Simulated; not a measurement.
# NaF: energy against strain

NaF (rock salt, Fm-3m, 12.988 Å³/atom at rest, cube axes along x, y and z) under a strain ε along a cube axis (axis z), the other axes held. PBE in a plane-wave DFT program (PAW, default set), 420 eV, 12×12×12 Γ-centred mesh, Fermi-Dirac smearing 0.05 eV; ions are relaxed within the symmetry of each cell.

Here s stands for strain and y for E less E0.

| strain (%) | E less E0 (meV/atom) |
|---|---|
| -3.00 | ? |
| -1.50 | 0.89 |
| -1.00 | 0.39 |
| -0.50 | 0.10 |
| 0.00 | 0.00 |
| 0.50 | 0.09 |
| 1.00 | 0.35 |
| 1.50 | 0.76 |

The 7 complete rows are fitted with a parabola, y against s. Least squares gives y = 0.003 - 0.0343·s + 0.3657·s². Residuals (row less fit): 0.013, -0.013, -0.012, -0.003, 0.013, 0.016, -0.014; standard error 0.016 (degrees of freedom: 4). Twice the quadratic coefficient over the volume, 2 × 0.3657 meV × 10⁴ × 0.1602 / 12.988 Å³, is the elastic constant C11 = 90 ± 1.8 GPa.

Q: Estimate the missing y (s = -3.00); what did the run itself give?

A: y = 0.003 - 0.0343 × (-3.0) + 0.3657 × (-3.0)² = 3.397 meV/atom. The calculation gives 3.78 meV/atom, 0.383 meV/atom above the prediction (10.1 % of the range of y in the table). The row lies outside the fitted rows, so this is an extrapolation. From the scatter of the fitted rows alone, a prediction at this place has a standard error of 0.063 meV/atom, so the miss is 6.1 times that.

One order more, fitted to all 13 runs of the series, follows each within 0.01, so the miss is the next term of a smooth law. Rows are the converged runs of the series near zero and its far end; series whose fitted rows scatter by over a few per cent of the range, as at a crossing or softening among them, aren't shown in this form. Most that stay on the fit to the last digits aren't either.
